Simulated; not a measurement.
## Mg2Si, pressure series

Start from Mg2Si (space group Fm-3m, No. 225; a = 6.3381 Å).

Cell and atoms are relaxed at each pressure.

Computed with Kohn–Sham DFT with the r2SCAN functional, run with PAW and 500 eV plane waves, without spin-orbit coupling.

Only one of these has no band gap. Which?
A. pressure 100 GPa
B. pressure 7 GPa
C. pressure 3 GPa

A, pressure 100 GPa. Computed: pressure 7 GPa: 0.32 eV; pressure 100 GPa: zero; pressure 3 GPa: 0.39 eV

A case with no gap was solved on a k-mesh chosen for an insulator, which is coarse for it. Load acts through the strain it causes; cell and atoms are relaxed under it. No phonon test of stability was made. No other phases were tried under pressure. All final runs are without spin polarisation.
